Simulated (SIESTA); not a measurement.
A relaxation of cell and atoms of SrMn₂Ge₂ (I4/mmm, 5 atoms in the cell) with SIESTA.

Method: SIESTA with GGA PBEsol, numerical atomic orbitals DZP, PseudoDojo PBEsol standard norm-conserving potentials (rewritten from UPF to PSML).

The change in words: atoms on their sites; MeshCutoff: 300 Ry → 150 Ry; MD.TypeOfRun: default → FIRE; MD.Steps: default → 40; MD.MaxForceTol: default → 0.02 eV/Ang; MD.VariableCell: default → true; MD.MaxStressTol: default → 0.05 GPa. Reference geometry:
```xyz
5
Lattice="-2.0307 2.0307 5.7357 2.0307 -2.0307 5.7357 2.0307 2.0307 -5.7357" Properties=species:S:1:pos:R:3 pbc="T T T"
Sr     0.0000     0.0000     0.0500
Mn     0.0000     2.0307     2.8678
Mn     2.0307     0.0000     2.8678
Ge     0.0000     0.0000     7.2701
Ge     0.0000     0.0000     4.2013
```
Moments meant for the start (each program seeds them in its own way; μB, in the order of the atoms Sr Mn Mn Ge Ge): 0.0 4.0 4.0 0.0 0.0.

Reference input (self-consistent single point, DFT, GGA PBEsol, numerical atomic orbitals DZP, PseudoDojo PBEsol standard norm-conserving potentials (rewritten from UPF to PSML)): XC.functional = GGA; XC.authors = PBEsol; potentials = PseudoDojo PBEsol standard; PAO.BasisSize = DZP; PAO.EnergyShift = 0.01 Ry; MeshCutoff = 300 Ry; kgrid.MonkhorstPack = 4 4 4; OccupationFunction = FD; ElectronicTemperature = 0.1 eV; Spin = polarized; DM.InitSpin = [1 +0.00, 2 +4.00, 3 +4.00, 4 +0.00, 5 +0.00]; MaxSCFIterations = 150. This run's input differs from it in these lines:

```diff
@@ -19,3 +19,3 @@
 %block AtomicCoordinatesAndAtomicSpecies
-    -0.000000000    0.000000000    0.050003763  1
+     0.000000000    0.000000000    0.000000000  1
      0.000000000    2.030686000    2.867846000  2
@@ -30,3 +30,3 @@
 PAO.EnergyShift              0.01 Ry
-MeshCutoff                   300 Ry
+MeshCutoff                   150 Ry
 %block kgrid.MonkhorstPack
@@ -53,2 +53,7 @@
 Diag.ParallelOverK           true
+MD.TypeOfRun                 FIRE
+MD.Steps                     40
+MD.MaxForceTol               0.02 eV/Ang
+MD.VariableCell              true
+MD.MaxStressTol              0.05 GPa
 WriteForces                  true
```

The program printed (abridged):

```
        iscf     Eharris(eV)        E_KS(eV)     FreeEng(eV)     dDmax    Ef(eV) dHmax(eV)
   scf:    1   -11606.092601   -11674.849714   -11674.942026  0.869528 -2.476127 25.935037
     spin moment: {S} , |S| = {        0.0        0.0    5.55707 }     5.55707
   scf:    2   -11710.708779   -11698.184542   -11698.289790  0.222003 -3.622726  8.781718
     spin moment: {S} , |S| = {        0.0        0.0    5.74927 }     5.74927
   scf:    3   -11701.659788   -11700.907855   -11700.995644  0.086240 -4.117890  2.619228
     spin moment: {S} , |S| = {        0.0        0.0    5.60419 }     5.60419
   [... lines left out ...]
     spin moment: {S} , |S| = {        0.0        0.0    4.48387 }     4.48387
   scf:   21   -11701.476858   -11701.476849   -11701.580620  0.000077 -4.281809  0.000349
     spin moment: {S} , |S| = {        0.0        0.0    4.48321 }     4.48321
   scf:   22   -11701.476875   -11701.476862   -11701.580620  0.000107 -4.281922  0.000085
     spin moment: {S} , |S| = {        0.0        0.0    4.48239 }     4.48239
   scf:   23   -11701.476863   -11701.476862   -11701.580620  0.000004 -4.281927  0.000078
     spin moment: {S} , |S| = {        0.0        0.0    4.48237 }     4.48237
SCF Convergence by DM+H criterion
max |DM_out - DM_in|         :     0.0000042156
max |H_out - H_in|      (eV) :     0.0000784210
SCF cycle converged after 23 iterations

Using DM_out to compute the final energy and forces

siesta: E_KS(eV) =           -11701.4769

siesta: E_KS - E_eggbox =    -11701.4769

siesta: Atomic forces (eV/Ang):
     1    0.000000   -0.000000   -0.000000
   [... lines left out ...]
siesta: Pressure (static):         12.51871610  kBar
siesta: Pressure (total):         12.51871610  kBar
No target stress found, assuming hydrostatic MD.TargetPressure.
Target stress (kBar)
   [... lines left out, up to the last steps ...]
outcell: Cell volume (Ang**3)        :     97.5609
        iscf     Eharris(eV)        E_KS(eV)     FreeEng(eV)     dDmax    Ef(eV) dHmax(eV)
   [... lines left out ...]
siesta: Pressure (static):         -0.27447165  kBar
siesta: Pressure (total):         -0.27447165  kBar
outcell: Cell volume (Ang**3)        :     97.5609
siesta: FreeEng =    -11701.622501
   [... lines left out ...]
               3dxy    3dyz    3dz2    3dxz    3dx2-y2 4dxy    4dyz    4dz2
               4dxz    4dx2-y2
   4  7.803   0.612   0.094   0.702   0.621   0.702  -0.102  -0.076  -0.102
              1.004   1.004   1.003   1.004   1.001   0.099   0.060   0.078

              0.060   0.038
   5  7.803   0.612   0.094   0.702   0.621   0.702  -0.102  -0.076  -0.102
              1.004   1.004   1.003   1.004   1.001   0.099   0.060   0.078

              0.060   0.038

mulliken: Qtot =       31.751

Mulliken Atomic Populations:
Atom #   charge [q] valence [e]      Sz [e]  Species
     1     1.104350    8.895650   -0.130379  Sr
     2     0.784858   14.215142    2.583787  Mn
     3     0.784858   14.215142    2.583787  Mn
     4    -1.337033   15.337033   -0.269292  Ge
     5    -1.337033   15.337033   -0.269292  Ge
 Total     0.000000                4.498613
```

The relaxation ended unconverged: after its 40 steps the largest force was still 0.021 eV/Å and the largest stress component 0.12 GPa. The cell also sheared slightly out of the tetragonal symmetry it started with. That is a numerical artefact, since symmetry allows no shear stress in the starting structure, so the last cell is no longer exactly I4/mmm. The Mn moments were started parallel and stayed so (ferromagnetic). Antiferromagnetic order wasn't tried and may lie lower, so the cell and energy belong to the ferromagnetic state only.

The starting cell comes from a database of computed structures (which also holds hypothetical and non-ambient phases and stackings), without a prior relaxation at this level. Its lattice was rescaled by up to half a per cent. Values carry the incompleteness of an atom-centred basis.

Cost on one core of a shared machine: roughly 30 min.
